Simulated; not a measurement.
SiS2: pressure series

The parent structure is SiS2 (space group I-42d, No. 122; a = 5.6515 Å, c = 8.7188 Å).

Cell and atoms are relaxed at each pressure.

The values are results of PBE (PAW, no spin-orbit coupling), earlier PAW set, not measurements.

Candidates:
(a) pressure −2 GPa
(b) pressure 1.5 GPa
(c) pressure 3 GPa

Before the change:

The band gap comes out as 3.27 eV.

Problem. Order them by band gap, lowest first.

Solution. (c) pressure 3 GPa (2.80 eV), (b) pressure 1.5 GPa (3.05 eV), (a) pressure −2 GPa (3.28 eV)

Load acts through the strain it causes; cell and atoms are relaxed under it. Whether these cells are dynamically stable was not tested.
